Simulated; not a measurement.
Start from TiC in the rock salt structure (space group Fm-3m, No. 225).

```cif
data_C4Ti4
_chemical_formula_sum 'C4 Ti4'
_space_group_name_H-M_alt 'Fm-3m'
_space_group_IT_number 225
_space_group_name_Hall '-F 4 2 3'
_cell_length_a 4.32781
_cell_length_b 4.32781
_cell_length_c 4.32781
_cell_angle_alpha 90.000
_cell_angle_beta 90.000
_cell_angle_gamma 90.000
loop_
_atom_site_label
_atom_site_type_symbol
_atom_site_symmetry_multiplicity
_atom_site_Wyckoff_symbol
_atom_site_fract_x
_atom_site_fract_y
_atom_site_fract_z
_atom_site_occupancy
C1 C 4 a 0.00000 0.00000 0.00000 1
Ti1 Ti 4 b 0.50000 0.50000 0.50000 1
```
(The calculation used a cell of 2 atoms; values per cell refer to that cell.)

The values are results of r2SCAN (plane waves to 500 eV, PAW, no spin-orbit coupling), not measurements.

For the base:

```
Property                        Result
-----------------------------  -------
Shortest interatomic distance  2.164 Å
```

Now apply this change: Sc takes the place of Ti on all its sites, then cell and atoms are relaxed.

Tabulated Pauling electronegativity and covalent radius: Ti 1.54, 1.60 Å; Sc 1.36, 1.70 Å.

What happens to the shortest interatomic distance?

The shortest interatomic distance increases by 0.175 Å to 2.339 Å.

Stability against distortions was not tested. For ScC in this form, whether it has been made was not checked. The final runs are not spin-polarised. An odd electron count without spin: ScC.

The program is a first-principles code.
